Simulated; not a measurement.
We look at the energy of the reaction as written. Reaction: cell B + 30 Co (hcp) + 30 Sn (white tin) → cell A. The sign is products less reactants.

Cell A: a slab of CoSn (P6/mmm) cut along (0001), 90 atoms, hexagonal cell of 5.29 Å (24.2 Å²), symmetry P6mm, 62.0 Å thick under 16 Å of vacuum, in-plane vectors held at the crystal's; planes from bottom to top: (Sn2 | Co3Sn) × 15, its two faces unlike (dipole correction applied); all atoms within 0.5 Å of the crystal's sites, so no reconstruction; spin state with PBE: parallel moments, net moment 3.5 μB a cell, k-point mesh 8×8×1.
```
CELL_PARAMETERS angstrom
      5.28968     0.00000     0.00000
      2.64484     4.58100     0.00000
      0.00000     0.00000    77.55738
ATOMIC_POSITIONS crystal
  Co 0.50000 0.50000 0.13059
  Co 0.50000 0.00000 0.13059
  Co 0.00000 0.50000 0.13059
  Sn 0.33333 0.33333 0.10245
  Sn 0.66667 0.66667 0.10245
  Sn 0.00000 0.00000 0.12978
  Co 0.50000 0.50000 0.18520
  Co 0.50000 0.00000 0.18520
  Co 0.00000 0.50000 0.18520
  Sn 0.33333 0.33333 0.15782
  Sn 0.66667 0.66667 0.15782
  Sn 0.00000 0.00000 0.18530
  Co 0.50000 0.50000 0.23992
  Co 0.50000 0.00000 0.23992
  Co 0.00000 0.50000 0.23992
  Sn 0.33333 0.33333 0.21258
  Sn 0.66667 0.66667 0.21258
  Sn 0.00000 0.00000 0.23995
  Co 0.50000 0.50000 0.29468
  Co 0.50000 0.00000 0.29468
  Co 0.00000 0.50000 0.29468
  Sn 0.33333 0.33333 0.26731
  Sn 0.66667 0.66667 0.26731
  Sn 0.00000 0.00000 0.29467
  Co 0.50000 0.50000 0.34942
  Co 0.50000 0.00000 0.34942
  Co 0.00000 0.50000 0.34942
  Sn 0.33333 0.33333 0.32205
  Sn 0.66667 0.66667 0.32205
  Sn 0.00000 0.00000 0.34943
  Co 0.50000 0.50000 0.40416
  Co 0.50000 0.00000 0.40416
  Co 0.00000 0.50000 0.40416
  Sn 0.33333 0.33333 0.37679
  Sn 0.66667 0.66667 0.37679
  Sn 0.00000 0.00000 0.40416
  Co 0.50000 0.50000 0.45890
  Co 0.50000 0.00000 0.45890
  Co 0.00000 0.50000 0.45890
  Sn 0.33333 0.33333 0.43153
  Sn 0.66667 0.66667 0.43153
  Sn 0.00000 0.00000 0.45890
  Co 0.50000 0.50000 0.51364
  Co 0.50000 0.00000 0.51364
  Co 0.00000 0.50000 0.51364
  Sn 0.33333 0.33333 0.48627
  Sn 0.66667 0.66667 0.48627
  Sn 0.00000 0.00000 0.51364
  Co 0.50000 0.50000 0.56838
  Co 0.50000 0.00000 0.56838
  Co 0.00000 0.50000 0.56838
  Sn 0.33333 0.33333 0.54101
  Sn 0.66667 0.66667 0.54101
  Sn 0.00000 0.00000 0.56838
  Co 0.50000 0.50000 0.62312
  Co 0.50000 0.00000 0.62312
  Co 0.00000 0.50000 0.62312
  Sn 0.33333 0.33333 0.59575
  Sn 0.66667 0.66667 0.59575
  Sn 0.00000 0.00000 0.62312
  Co 0.50000 0.50000 0.67786
  Co 0.50000 0.00000 0.67786
  Co 0.00000 0.50000 0.67786
  Sn 0.33333 0.33333 0.65049
  Sn 0.66667 0.66667 0.65049
  Sn 0.00000 0.00000 0.67786
  Co 0.50000 0.50000 0.73260
  Co 0.50000 0.00000 0.73260
  Co 0.00000 0.50000 0.73260
  Sn 0.33333 0.33333 0.70522
  Sn 0.66667 0.66667 0.70522
  Sn 0.00000 0.00000 0.73258
  Co 0.50000 0.50000 0.78732
  Co 0.50000 0.00000 0.78732
  Co 0.00000 0.50000 0.78732
  Sn 0.33333 0.33333 0.75998
  Sn 0.66667 0.66667 0.75998
  Sn 0.00000 0.00000 0.78730
  Co 0.50000 0.50000 0.84216
  Co 0.50000 0.00000 0.84216
  Co 0.00000 0.50000 0.84216
  Sn 0.33333 0.33333 0.81471
  Sn 0.66667 0.66667 0.81471
  Sn 0.00000 0.00000 0.84217
  Co 0.50000 0.50000 0.89687
  Co 0.50000 0.00000 0.89687
  Co 0.00000 0.50000 0.89687
  Sn 0.33333 0.33333 0.86938
  Sn 0.66667 0.66667 0.86938
  Sn 0.00000 0.00000 0.90209
```

Cell B: a slab of CoSn (P6/mmm) cut along (0001), 30 atoms, hexagonal cell of 5.29 Å (24.2 Å²), symmetry P6mm, 19.6 Å thick under 16 Å of vacuum, in-plane vectors held at the crystal's; planes from bottom to top: (Sn2 | Co3Sn) × 5, its two faces unlike (dipole correction applied); all atoms within 0.5 Å of the crystal's sites, so no reconstruction; spin state with PBE: parallel moments, net moment 3.5 μB a cell, k-point mesh 8×8×1.
```xyz
30
Lattice="5.2897 0.0000 0.0000 2.6448 4.5810 0.0000 0.0000 0.0000 35.1040" Properties=species:S:1:pos:R:3 pbc="T T T"
Co     3.9673     2.2905    10.1208
Co     2.6448     0.0000    10.1208
Co     1.3224     2.2905    10.1208
Sn     2.6448     1.5270     7.9382
Sn     5.2897     3.0540     7.9382
Sn     0.0000     0.0000    10.0580
Co     3.9673     2.2905    14.3572
Co     2.6448     0.0000    14.3572
Co     1.3224     2.2905    14.3572
Sn     2.6448     1.5270    12.2324
Sn     5.2897     3.0540    12.2324
Sn     0.0000     0.0000    14.3637
Co     3.9673     2.2905    18.6004
Co     2.6448     0.0000    18.6004
Co     1.3224     2.2905    18.6004
Sn     2.6448     1.5270    16.4818
Sn     5.2897     3.0540    16.4818
Sn     0.0000     0.0000    18.6002
Co     3.9673     2.2905    22.8551
Co     2.6448     0.0000    22.8551
Co     1.3224     2.2905    22.8551
Sn     2.6448     1.5270    20.7254
Sn     5.2897     3.0540    20.7254
Sn     0.0000     0.0000    22.8553
Co     3.9673     2.2905    27.1000
Co     2.6448     0.0000    27.1000
Co     1.3224     2.2905    27.1000
Sn     2.6448     1.5270    24.9673
Sn     5.2897     3.0540    24.9673
Sn     0.0000     0.0000    27.5052
```

Reference: Co (hcp, P6₃/mmc), 2 atoms in the cell; spin state with PBE: parallel moments, net moment 3.2 μB a cell, k-point mesh 30×30×16 on the run's own vectors. Conventional cell: a = 2.4934 Å, b = 2.4934 Å, c = 4.0369 Å, α = 90.00°, β = 90.00°, γ = 120.00°.

Reference: Sn (white tin, I4₁/amd), 2 atoms in the cell, k-point mesh 22×22×22 on the run's own vectors. Conventional cell: a = b = 5.9457 Å, c = 3.2170 Å, α = β = γ = 90.00°.

All numbers come from an electronic-structure code, plane waves with PAW, the program's default PAW set, cutoff 420 eV. The structures are at rest with PBE, within the held lattices. Neutral cells; Fermi-Dirac smearing of at most 0.10 eV in the solids, energies taken to zero width. Larger cells are relaxed from a start prepared with the learned potential CHGNet, on a coarser mesh till forces fall under 0.03 eV/Å, which some starts already meet. A dispersion term (D3(BJ), or D4 for r2SCAN) was computed beside these levels and is taken off wherever the name lacks it. Nuclei at rest; no vibrational terms. No structure search was made; lower ones may exist. The runs are scalar-relativistic, without spin-orbit coupling. No search over spin orders was made beyond those shown. No correction for cell size.

**Question.** Predict the value from PBE.

**Answer.** -6.31 eV, for cell B + 30 Co (hcp) + 30 Sn (white tin) → cell A.
